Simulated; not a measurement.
## Convergence series on Zn3N2 (Ia-3, 40 atoms in the cell)

```
CELL_PARAMETERS angstrom
     -4.74314     4.74314     4.74314
      4.74314    -4.74314     4.74314
      4.74314     4.74314    -4.74314
ATOMIC_POSITIONS crystal
  N  0.50000 0.50000 0.50000
  N  0.50000 0.00000 0.00000
  N  0.00000 0.00000 0.50000
  N  0.00000 0.50000 0.00000
  N  0.25000 0.71650 0.46650
  N  0.75000 0.78350 0.03350
  N  0.46650 0.25000 0.71650
  N  0.03350 0.75000 0.78350
  N  0.71650 0.46650 0.25000
  N  0.78350 0.03350 0.75000
  N  0.75000 0.28350 0.53350
  N  0.25000 0.21650 0.96650
  N  0.53350 0.75000 0.28350
  N  0.96650 0.25000 0.21650
  N  0.28350 0.53350 0.75000
  N  0.21650 0.96650 0.25000
  Zn 0.53610 0.77370 0.54340
  Zn 0.73030 0.99270 0.95660
  Zn 0.76970 0.72630 0.26240
  Zn 0.96390 0.50730 0.23760
  Zn 0.54340 0.53610 0.77370
  Zn 0.95660 0.73030 0.99270
  Zn 0.26240 0.76970 0.72630
  Zn 0.23760 0.96390 0.50730
  Zn 0.77370 0.54340 0.53610
  Zn 0.99270 0.95660 0.73030
  Zn 0.72630 0.26240 0.76970
  Zn 0.50730 0.23760 0.96390
  Zn 0.46390 0.22630 0.45660
  Zn 0.26970 0.00730 0.04340
  Zn 0.23030 0.27370 0.73760
  Zn 0.03610 0.49270 0.76240
  Zn 0.45660 0.46390 0.22630
  Zn 0.04340 0.26970 0.00730
  Zn 0.73760 0.23030 0.27370
  Zn 0.76240 0.03610 0.49270
  Zn 0.22630 0.45660 0.46390
  Zn 0.00730 0.04340 0.26970
  Zn 0.27370 0.73760 0.23030
  Zn 0.49270 0.76240 0.03610
```

Level of theory: revPBE, PAW files made with PBE (plane waves).

The starting cell was generated: these elements placed on a structure prototype, without a prior relaxation; it need not be a known phase or ordering of this composition. Its lattice was rescaled by a random factor within 2.5 % of one. In the base run, with a pressure of about 23 GPa the cell is away from its equilibrium volume at this level. The program's pressure includes its estimate of the finite-basis (Pulay) stress. The run gives no clean gap (levels at the Fermi energy touch, overlap or are partly filled at this smearing), which alone does not show that the compound is a metal.

Held fixed: kpoints.mp_grid.grid = 3 3 3; hamiltonian.xc = revpbe; hamiltonian.pseudopotentials = {kind: paw} (the program's default PAW files); scf.occupations.method = methfessel_paxton; scf.occupations.width = 0.136 eV.

ΔF is the free energy per atom less that of the last row (16).

| basis.ecutrho_ratio | ΔF (meV/atom) | pressure (GPa) | largest force (eV/Å) |
|---|---|---|---|
| 2 | -6.7 | 23.52 | 0.902 |
| 3 | -0.10 | 22.83 | 0.902 |
| 4 | 0.00 | 22.82 | 0.902 |
| 5 | 0.00 | 22.82 | 0.902 |
| 6 | 0.00 | 22.82 | 0.902 |
| 8 | 0.00 | 22.82 | 0.902 |
| 10 | 0.00 | 22.82 | 0.902 |
| 12 | 0.00 | 22.82 | 0.902 |
| 16 | 0.00 | 22.82 | 0.902 |

Energy within 1 meV/atom of the last row: from basis.ecutrho_ratio = 3 on; the one before it is off by 6.7 meV/atom.

Largest force within 0.01 eV/Å of the last row: from basis.ecutrho_ratio = 2 on, the coarsest one. The value it settles on is 0.902 eV/Å at this level of theory and with the other settings as held.

Keys are those of the program.
